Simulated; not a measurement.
A working input for Ru (P1, 4 atoms in the cell) (DFT, PBE, plane waves, PAW files):

Input:
```yaml
crystal:
  lattice:
    - [2.686080, 0.000000, 0.000000]
    - [-1.343040, 2.326214, 0.000000]
    - [0.000000, 0.000000, 8.642481]
  atoms:
    - { symbol: Ru, position: [-0.008217, 0.011442, -0.000811] }
    - { symbol: Ru, position: [0.027499, 0.015317, 0.502942] }
    - { symbol: Ru, position: [0.319244, 0.706858, 0.248721] }
    - { symbol: Ru, position: [0.661473, 0.266383, 0.749149] }
kpoints:
  mp_grid: { grid: [11, 11, 3] }
hamiltonian:
  xc: pbe
  pseudopotentials: { paw: { folder: ./paw }, kind: paw }
scf:
  occupations: { method: cold, width: 0.1 }
output:
  forces: true
  eigenvalues: true
  stress: true
```

The run converged in 8 iterations: free energy E − TS (on the zero of these files) -23514.3757 eV; Fermi level (on the code's own zero) 23.46 eV; pressure 8.91 GPa; largest force (vector length) 1.264 eV/Å. Each of these slips is then made, one at a time:

(1)
```diff
-    - [2.686080, 0.000000, 0.000000]
-    - [-1.343040, 2.326214, 0.000000]
-    - [0.000000, 0.000000, 8.642481]
+    - [1.421412, 0.000000, 0.000000]
+    - [-0.710706, 1.230979, 0.000000]
+    - [0.000000, 0.000000, 4.573404]
```

(2)
```diff
-  occupations: { method: cold, width: 0.1 }
+  occupations: { method: fixed }
```

### Question
What happens in each case?

### Answer

(1) Cell lengths in the wrong unit (bohr against Å). The run converged in 11 iterations without an error; against the sound input the free energy rises by 225 eV/atom, the pressure goes from 8.91 to 30310 GPa and the largest force goes from 1.264 to 40.51 eV/Å.

(2) Fixed (insulator-type) occupations in a metal. The run converged in 11 iterations without an error; against the sound input the free energy goes up by 392 meV/atom, the pressure goes from 8.91 to 15.98 GPa and the largest force goes from 1.264 to 1.048 eV/Å. The full log also holds (shortened here): “WARN: iter 1: σ=0 fill of 32 bands saw a band overlap (occupied 26.4229 eV > unoccupied 23.3045 eV) — on an unconverged iterate often a transient of an (band_overlap_at_count)”.

The starting cell was generated: these elements placed on a structure prototype, without a prior relaxation; it need not be a known phase or ordering of this composition. Its atoms were displaced at random from the sites of space group no. 194. Spin polarisation is off. In the base run, with a pressure of about 9 GPa the cell is away from its equilibrium volume at this level. In the base run, forces exceed 1 eV/Å. The program's pressure includes its estimate of the finite-basis (Pulay) stress.

Left out of this page: 3 runs of the series outside the window shown, repeating another row's setting, or not comparable; 1 run of the series stopped by limits of time or memory.
